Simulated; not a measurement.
# Worked example: self-consistent single point of FeNi (P4/mmm, 2 atoms in the cell) in the unnamed code

Level of theory: PBEsol, default PAW files made with PBE (plane waves; the unnamed code).

The input file:

Unnamed-code input:
```yaml
crystal:
  lattice:
    - [2.512483, 0.000000, 0.000000]
    - [0.000000, 2.512483, 0.000000]
    - [0.000000, 0.000000, 3.552986]
  atoms:
    - { symbol: Fe, position: [0.000000, 0.000000, 0.000000], spin: 4.0 }
    - { symbol: Ni, position: [0.500000, 0.500000, 0.500000], spin: 2.0 }
kpoints:
  mp_grid:
    grid: [13, 13, 9]
hamiltonian:
  xc: pbesol
  pseudopotentials:
    kind: paw
magnetization:
  spin_polarized: true
scf:
  occupations:
    method: gaussian
    width: 0.05 eV
output:
  forces: true
  eigenvalues: true
  stress: true
```

Output (repeated stretches shortened):

```
WARN basis.ecutwfc = 420 eV, the default
WARN dft: RAYON_NUM_THREADS=1 ignored (pool sized by the plan → 1); use --threads N
Pseudopotentials: kind: paw
Pseudopotential: Fe, paw, valence charge 16
Pseudopotential: Ni, paw, valence charge 18
Crystal: 2 atoms, lattice volume = 22.428 Å³
Basis set: ecut = 420 eV, 451 PW (Γ), exchange–correlation on 36×36×48 points (8 copies of the dense FFT grid, shifted against one another)
Bands: 24, of which v1, the nominal top of the filled ones, is band 17 counted from 1 (16 counted from 0)
Symmetry: 16 space group operations
Space group: P4/mmm (ITA 123), of the structure as read, at distance tolerance 2.8e-5 Å
Magnetic group: BNS 123.339 (UNI 999), of the structure as read, at distance tolerance 2.8e-5 Å
k-points: 140 of 1521
PAW frozen core: Fe, regenerated for the run's functional, and the local potential with it
PAW frozen core: Ni, regenerated for the run's functional, and the local potential with it
Initial density: superposition of atomic densities (chi_scale 0.1, normalization cell)
Starting moments: Σ|m| = 6 μB on 2 of 2 sites
Initial wavefunctions: pseudopotential atomic-orbital guess
Eigensolver: davidson
Functional: x = pbesol(κ = 0.804, μ = 0.12345679012345678), c = pbesol(β = 0.046)
SCF iter   1: F=—  HF=-10253.840786 eV  |F-HF|=—  |Δ(HF+E_count)|=         —  Δρ=1.91e-1 (↑1.91e-1 ↓8.14e-2)  dr2=2.43e0  dr2_m=3.55e0  M=3.414 μB ∫|m|=3.551 μB  β_m=0.30  ethr=3.10e-3  ⟨swp⟩=5.4  Hψ=24785  notcnv=0
Mixer restart at iter 1: flushing history
all-band conjugate gradients solve this SCF's bands
preconditioner: auto → none
SCF iter   2: F=—  HF=-10252.777884 eV  |F-HF|=—  |Δ(HF+E_count)|=    1.06e0  Δρ=9.14e-2 (↑9.14e-2 ↓8.91e-2)  dr2=2.92e-1  dr2_m=1.58e0  M=3.492 μB ∫|m|=3.656 μB  β_m=0.46  ethr=3.10e-3  ⟨swp⟩=2.5  Hψ=12110  notcnv=0  defer=574
SCF iter   3: F=—  HF=-10254.035710 eV  |F-HF|=—  |Δ(HF+E_count)|=    1.26e0  Δρ=8.16e-2 (↑8.16e-2 ↓6.67e-2)  dr2=2.86e0  dr2_m=2.73e-1  M=3.366 μB ∫|m|=3.580 μB  β_m=0.38  ethr=8.60e-4  ⟨swp⟩=3.4  Hψ=14718  notcnv=0  defer=576
SCF iter   4: F=—  HF=-10253.756101 eV  |F-HF|=—  |Δ(HF+E_count)|=   2.80e-1  Δρ=5.13e-2 (↑3.18e-2 ↓5.13e-2)  dr2=6.24e-1  dr2_m=1.96e-1  M=3.270 μB ∫|m|=3.497 μB  β_m=0.33  ethr=8.60e-4  ⟨swp⟩=3.0  Hψ=16194  notcnv=0  defer=585
SCF iter   5: F=—  HF=-10253.874549 eV  |F-HF|=—  |Δ(HF+E_count)|=   1.18e-1  Δρ=1.50e-2 (↑2.88e-3 ↓1.50e-2)  dr2=4.36e-2  dr2_m=9.12e-3  M=3.239 μB ∫|m|=3.497 μB  β_m=0.67  ethr=8.60e-4  ⟨swp⟩=2.4  Hψ=10273  notcnv=0  defer=591
SCF iter   6: F=—  HF=-10253.911670 eV  |F-HF|=—  |Δ(HF+E_count)|=   3.71e-2  Δρ=2.39e-3 (↑2.39e-3 ↓1.04e-3)  dr2=6.27e-4  dr2_m=3.63e-4  M=3.220 μB ∫|m|=3.486 μB  β_m=0.61  ethr=1.28e-4  ⟨swp⟩=2.2  Hψ=11367  notcnv=0  defer=598
SCF iter   7: F=—  HF=-10253.912189 eV  |F-HF|=—  |Δ(HF+E_count)|=   5.18e-4  Δρ=9.22e-4 (↑9.22e-4 ↓4.33e-4)  dr2=7.78e-5  dr2_m=5.90e-5  M=3.224 μB ∫|m|=3.487 μB  β_m=0.81  ethr=1.84e-6  ⟨swp⟩=2.1  Hψ=9991  notcnv=0  defer=598
SCF iter   8: F=—  HF=-10253.912208 eV  |F-HF|=—  |Δ(HF+E_count)|=   1.89e-5  Δρ=2.57e-4 (↑2.57e-4 ↓2.19e-4)  dr2=2.64e-5  dr2_m=3.01e-6  M=3.224 μB ∫|m|=3.487 μB  β_m=0.76  ethr=2.29e-7  ⟨swp⟩=2.1  Hψ=9214  notcnv=0  defer=598
SCF iter   9: F=—  HF=-10253.912205 eV  |F-HF|=—  |Δ(HF+E_count)|=   3.23e-6  Δρ=4.67e-5 (↑4.67e-5 ↓3.16e-5)  dr2=6.93e-7  dr2_m=1.77e-7  M=3.224 μB ∫|m|=3.487 μB  β_m=0.82  ethr=7.76e-8  ⟨swp⟩=2.5  Hψ=9294  notcnv=0  defer=598
SCF iter  10: F=—  HF=-10253.912205 eV  |F-HF|=—  |Δ(HF+E_count)|=   2.51e-7  Δρ=1.43e-5 (↑1.43e-5 ↓1.23e-5)  dr2=8.77e-8  dr2_m=5.71e-9  M=3.224 μB ∫|m|=3.486 μB  β_m=0.90  ethr=2.04e-9  ⟨swp⟩=2.4  Hψ=9470  notcnv=0  defer=598
SCF iter  11: F=—  HF=-10253.912205 eV  |F-HF|=—  |Δ(HF+E_count)|=   3.95e-8  Δρ=1.60e-5 (↑1.22e-5 ↓1.60e-5)  dr2=1.52e-7  dr2_m=3.34e-9  M=3.224 μB ∫|m|=3.486 μB  β_m=0.66  ethr=2.58e-10  ⟨swp⟩=2.2  Hψ=10485  notcnv=0  defer=598
SCF iter  12: F=-10253.912205 eV  HF=-10253.912205 eV  |F-HF|=1.51e-8  |Δ(HF+E_count)|=   1.50e-8  Δρ=6.44e-6 (↑3.90e-6 ↓6.44e-6)  dr2=1.66e-8  dr2_m=6.76e-10  M=3.224 μB ∫|m|=3.486 μB  ethr=2.58e-10  ⟨swp⟩=6.5  Hψ=26180  notcnv=0
SCF 1 converged in 12 iterations: F = -10253.912205 eV  dr2 = 1.66e-8
SCF converged after 12 iterations
Magnetization: 3.2243 μB (18.6121 up, 15.3879 down)
Absolute magnetization: 3.4870 μB (∫|ρ↑−ρ↓|, with the PAW one-centre terms)
Spin contamination: 0.0756 ħ² per cell (⟨S²⟩ above its minimum at these occupations)
Per-site moments (μB) at R_I (Å): [(2.6213847125165515, 1.036369846066836), (0.6769784095478104, 1.036369846066836)]
Free energy (F): -10253.912205 eV
Harris-Foulkes:  -10253.912205 eV  (|F-HF|=1.51e-8)
Internal energy: -10253.910715 eV  (E = F + TS)
E sigma→0 (E₀):  -10253.911460 eV
Entropy (-TS):   -0.001489 eV (-0.745 meV/atom)
Fermi energy:    18.133076 eV
--- Per-component energies (eV) ---
  E_band       = -504.109842
  E_kinetic    = 631.755043
  E_local      = -5553.182876  (includes V_loc(G=0)·N_el)
  E_nonlocal   = 856.426741
  E_hartree    = 2320.535173
  E_xc         = -201.340487
  E_vxc        = -260.413567  (∫ρ·V_xc dr)
  E_paw        = -2929.445958  (= ΣΔE_a)
  E_vpaw       = -819.775377  (= ΣTr[D̂ρ^β])
  E_aug_tail   = 0.001008  (compensation charges beyond the density's cutoff)
  E_ewald      = -5379.035850
  E_core_change = 0.376491  (= ΣΔE_core)
  E_smearing   = -0.001489  (= −TS)
  E_closure    = -0.000000  (closes the sum)
  Σ components = -10253.912205   (vs F -10253.912205, Δ=0.00e0)
--- Forces (eV/Å), atoms counted from 1 ---
  atom   1  Fe     0.00000000    -0.00000000     0.00000000
  atom   2  Ni     0.00000000    -0.00000000     0.00000000
  max |Σ_I F_I| component: 8.20e-29 eV/Å
--- Stress (GPa, compression-positive) ---
       -8.380552       0.000000       0.000000
        0.000000      -8.380552       0.000000
        0.000000       0.000000      -7.290573
  P = ⅓ Tr σ = -8.0172 GPa (-80.172 kbar)
  The stress holds the Pulay correction. Without it, at fixed plane waves, as pw.x and ABINIT print it: P = -8.0966 GPa
--- Band table (eV; the first three rows and the last of 280) ---
  k-point 0 ↑: bands = ["-85.2797", "-69.9718", "-45.8196", "-45.7378", "-45.7378", "-36.2593", "-35.9588", "-35.9588", "9.1539", "13.0299", "13.6974", "15.5948", "15.5948", "15.6145", "16.6279", "16.7531", "17.5306", "17.7571", "17.7571", [...]
  k-point 1 ↑: bands = ["-85.2797", "-69.9718", "-45.8195", "-45.7378", "-45.7378", "-36.2601", "-35.9588", "-35.9588", "9.3145", "13.0543", "13.7497", "15.5512", "15.6438", "15.6438", "16.5702", "16.7758", "17.5064", "17.6678", "17.6678", [...]
  k-point 2 ↑: bands = ["-85.2796", "-69.9718", "-45.8195", "-45.7377", "-45.7377", "-36.2622", "-35.9589", "-35.9589", "9.7863", "13.0819", "13.9016", "15.3715", "15.7889", "15.7889", "16.4104", "16.8412", "17.4231", "17.4231", "17.4368", [...]
  k-point 139 ↓: bands = ["-84.3504", "-66.8981", "-44.9540", "-44.9539", "-44.9090", "-33.2601", "-33.2599", "-33.1876", "14.7937", "15.5362", "15.5942", "15.5953", "16.6095", "16.6665", "17.4676", "18.5006", "19.3853", "20.5712", "25.0529", [...]
```

The run converged in 12 iterations.

The starting cell comes from a database of published, mostly measured structures (it also holds non-ambient and calculated ones), without a prior relaxation at this level. Its lattice was rescaled by a random factor within 2.5 % of one. The magnetic order is the one reached from the typed start; others were not searched systematically. With a pressure of about -8 GPa the cell is away from its equilibrium volume at this level. The unnamed code's pressure includes its estimate of the finite-basis (Pulay) stress.
